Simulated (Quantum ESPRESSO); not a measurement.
Quantum ESPRESSO 7.5, DFT, PBE, plane waves, SSSP 1.1.2 efficiency PBE: Al(111) slab of 11 layers, 1x1, atoms displaced (Al11), unrelaxed, 11 atoms. Basis and mesh were picked for this test and aren't claimed converged.

```
Property                                                Result
----------------------------  --------------------------------
cell                          2.86, 2.86, 47.38 Å; 90, 90, 60°
distance to the nearest atom                    2.79 to 2.89 Å
task                                                       scf
k mesh                                                   5×5×1
ecutwfc                                                  45 Ry
ecutrho                                                 360 Ry
occupations                                           smearing
smearing                                                    mv
degauss                                                0.02 Ry
conv_thr                                            1.1e-08 Ry
tprnfor                                                   true
tstress                                                  false
k-point pools (-nk)                                          8
diagonalization                                david (default)
k-points computed                                           13
bands                                                       21
electrons                                                   33
G-vectors of the density                                262177
FFT grid                                             36×36×576
```

One run each.

All on 8 ranks. Base settings, kept where nothing else is said: mixing_mode = plain (default), mixing_beta = 0.7 (default), mixing_ndim = 8 (default). The settings tried:
- mixing_mode = TF, mixing_beta = 0.1
- mixing_beta = 0.4
- mixing_beta = 0.2
- mixing_ndim = 2
- mixing_beta = 1
- mixing_beta = 0.1
- the base settings

Which settings need the fewest SCF iterations, which the most, and do any fail to converge?

Fewest SCF iterations: mixing_beta = 0.4 (43). Most among those that reach the base run's result: mixing_beta = 0.1 (93). No count from: mixing_ndim = 2 (unfinished when stopped at the time that we allowed, after 40 SCF iterations). No convergence: mixing_beta = 1 (not converged after the 100 iterations allowed); mixing_mode = TF, mixing_beta = 0.1 (not converged after the 100 iterations allowed).

```tsv
setting	SCF iterations	end
mixing_beta = 0.4	43	converged
the base settings	76	converged
mixing_beta = 0.2	79	converged
mixing_beta = 0.1	93	converged
mixing_beta = 1	100	not converged
mixing_mode = TF, mixing_beta = 0.1	100	not converged
```

10 planned settings were not run, for want of time.
